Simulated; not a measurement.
Hypothetical diamond Mo, thickness series

The parent structure is Mo in the diamond structure (space group Fd-3m, No. 227; a hypothetical phase, not in the database extracts checked).

```yaml
crystal:
  lattice:
    - [0.00000, 2.80531, 2.80531]
    - [2.80531, 0.00000, 2.80531]
    - [2.80531, 2.80531, 0.00000]
  atoms:
    - { symbol: Mo, position: [0.25000, 0.25000, 0.25000] }
    - { symbol: Mo, position: [0.00000, 0.00000, 0.00000] }
```

Cartesian axes are those of the cell as printed.

Free-standing slabs (2 atom(s) a layer) normal to [110] with 15 Å of vacuum; in-plane cell held at bulk, atoms relaxed.

The values are results of PBEsol, no SOC, not measurements.

Notes on the quantities. layer's space group: with vacuum.

```json
[
 {"change": "base", "layer's space group": "–", "shortest interatomic distance": "2.429 Å", "thickness between the outermost nuclei": "–"},
 {"change": "1 layer", "layer's space group": "Pmma (No. 51)", "shortest interatomic distance": "2.367 Å", "thickness between the outermost nuclei": "–"},
 {"change": "2 layers", "layer's space group": "Pmna (No. 53)", "shortest interatomic distance": "2.356 Å", "thickness between the outermost nuclei": "1.82 Å"},
 {"change": "3 layers", "layer's space group": "Pmma (No. 51)", "shortest interatomic distance": "2.108 Å", "thickness between the outermost nuclei": "3.08 Å"},
 {"change": "4 layers", "layer's space group": "Pmna (No. 53)", "shortest interatomic distance": "2.111 Å", "thickness between the outermost nuclei": "4.66 Å"},
 {"change": "5 layers", "layer's space group": "Pmma (No. 51)", "shortest interatomic distance": "…", "thickness between the outermost nuclei": "6.16 Å"},
 {"change": "6 layers", "layer's space group": "Pmna (No. 53)", "shortest interatomic distance": "…", "thickness between the outermost nuclei": "7.73 Å"},
 {"change": "7 layers", "layer's space group": "Pmma (No. 51)", "shortest interatomic distance": "…", "thickness between the outermost nuclei": "9.30 Å"}
]
```

**Question.** Fill in the withheld entries from the trend.

**Answer.** 
- 5 layers, shortest interatomic distance: 2.127 Å
- 6 layers, shortest interatomic distance: 2.122 Å
- 7 layers, shortest interatomic distance: 2.124 Å

Stability against distortions was not tested. All final runs are without spin polarisation. A magnetic state of these hypothetical structures is not ruled out.
